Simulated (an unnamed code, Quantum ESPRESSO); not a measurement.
An unnamed-code input for a self-consistent single point of VCu3O4 (I-42m, 8 atoms in the cell) (DFT, LDA (PW92), plane waves, PAW files made with PBE):

Unnamed-code input:
```yaml
crystal:
  lattice:
    - [-2.312363, 2.312363, 4.551762]
    - [2.312363, -2.312363, 4.551762]
    - [2.312363, 2.312363, -4.551762]
  atoms:
    - { symbol: V, position: [0.000000, 0.000000, 0.000000] }
    - { symbol: Cu, position: [0.250000, 0.750000, 0.500000] }
    - { symbol: Cu, position: [0.750000, 0.250000, 0.500000] }
    - { symbol: Cu, position: [0.500000, 0.500000, 0.000000] }
    - { symbol: O, position: [0.111590, 0.659470, 0.000000] }
    - { symbol: O, position: [0.340530, 0.340530, 0.452120] }
    - { symbol: O, position: [0.659470, 0.111590, 0.000000] }
    - { symbol: O, position: [0.888410, 0.888410, 0.547880] }
basis:
  ecutwfc: 420.0 eV
kpoints:
  mp_grid: { grid: [5, 5, 5] }
hamiltonian:
  xc: lda
  pseudopotentials: { paw: { folder: ./paw }, kind: paw }
scf:
  occupations: { method: gaussian, width: 0.136 eV }
output:
  forces: true
  eigenvalues: true
  stress: true
```

Task: Give the Quantum ESPRESSO input for the same structure, mesh, smearing and functional.

Result: This is the input that was run; spellings and numerical settings could be chosen otherwise.

```fortran
&control
    calculation = 'scf'
    prefix = 'run'
    outdir = './tmp/'
    pseudo_dir = './'
    tprnfor = .true.
    tstress = .true.
/
&system
    ibrav = 7
    A = 4.62472600
    C = 9.10352400
    nat = 8
    ntyp = 3
    ecutwfc = 50
    ecutrho = 400
    occupations = 'smearing'
    smearing = 'gaussian'
    degauss = 0.0099958
/
&electrons
    conv_thr = 1.0e-11
    mixing_beta = 0.3
/
ATOMIC_SPECIES
V     50.9415  v_lda_v1.4.uspp.F.UPF
Cu    63.5460  cu_lda_v1.2.uspp.F.UPF
O     15.9990  o_lda_v1.2.uspp.F.UPF
ATOMIC_POSITIONS crystal
V     0.00000000    0.00000000    0.00000000
Cu   -0.50000000    0.75000000    0.25000000
Cu   -0.50000000    0.25000000    0.75000000
Cu    0.00000000    0.50000000    0.50000000
O     0.00000000    0.65947000    0.11159000
O    -0.45212000    0.34053000    0.34053000
O     0.00000000    0.11159000    0.65947000
O    -0.54788000    0.88841000    0.88841000
K_POINTS automatic
5 5 5  0 0 0
```

Basis, cutoffs, solver keys and any potentials are the target program's own. This input uses DFT, LDA (PZ), plane waves, GBRV 1.5 ultrasoft (LDA) pseudopotentials. LDA parametrisations can differ slightly between programs.

The starting cell comes from a database of computed structures (which also holds hypothetical and non-ambient phases and stackings), without a prior relaxation at this level. Its lattice was rescaled by a random factor within 2.5 % of one.
